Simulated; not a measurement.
We consider PbS (model structure, from the zincblende type, F-43m, No. 216), described by PBE0 form with 10 % exact exchange (PAW).

Numerical settings: plane-wave cutoff 460 eV, 6×6×6 k mesh, Fermi–Dirac smearing 0.01 eV, scalar-relativistic PAW data made under PBE.

Cell (relaxed with PBEsol):

Space group F-43m (No. 216); a = b = c = 6.543 Å, α = β = γ = 90.00°

| atom | site | symmetry | x | y | z |
|---|---|---|---|---|---|
| S | 4c | -43m | 0.2500 | 0.2500 | 0.2500 |
| Pb | 4a | -43m | 0.0000 | 0.0000 | 0.0000 |
(The calculation used a cell of 2 atoms; values per cell refer to that cell.)

Task: Predict the band gap, smallest direct gap on the k points sampled and Γ–Γ gap.

Result: 
band gap: 1.17 eV
smallest direct gap on the k points sampled: 1.70 eV
Γ–Γ gap: 4.93 eV

Note: the cell keeps the symmetry of its start, so it can be a saddle point; cell and atoms aren't relaxed at this level (pressure 1.6 GPa).

Spin–orbit coupling is not included; with these elements it can move the gap by several tenths of an eV or more.

Static lattice: no zero-point or thermal effects.

A model structure was made by putting elements into a prototype or built by hand; it is no filed structure, need not be a known phase, and can be a saddle point held by its symmetry.
